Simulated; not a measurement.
An input (PBE, spin-orbit coupling left out, earlier PAW set):

Input:
```yaml
crystal:
  lattice:
    - [0, 0, -4.2930115918]
    - [-2.1518403068, 3.0431617459, -2.1465057959]
    - [2.1518403068, 3.0431617459, -2.1465057959]
  atoms:
    - { symbol: Cu, position: [0.9998555968, 0.0001444032, 0.0001444032] }
    - { symbol: I, position: [0.7501444032, 0.7498555968, 0.7498555968] }
basis: { ecutwfc: 420, ecutrho_ratio: 4, xc_grid: 2, fft_grid_basis: typed }
kpoints: { mp_grid: { grid: [9, 9, 9] } }
hamiltonian:
  xc: pbe
  dispersion: none
  pseudopotentials: { paw: { folder: ./paw }, kind: paw }
scf: { occupations: { method: fermi_dirac, width: 0.05 }, convergence: { dr2_threshold: 0.0000000002 } }
output: { forces: true, stress: true }
checkpoint: { write: state.ck, write_every: 1000 }
```

Which symmetry and how many k-points will the program report, and about how many plane waves at Γ?

Space group Imm2 (ITA 44) with 4 operations, k-points 125 of 729, and 1067 plane waves at Γ.

A biaxial case was relaxed in a doubled cell and then solved in the primitive one. The cells carry an imposed strain or load. No phonon test of stability was made. All final runs are without spin polarisation. The cell was made from CuI in the zinc blende structure (space group F-43m, No. 216) by this change: biaxial strain +0.14 %, plane normal [110], relaxed out of plane.
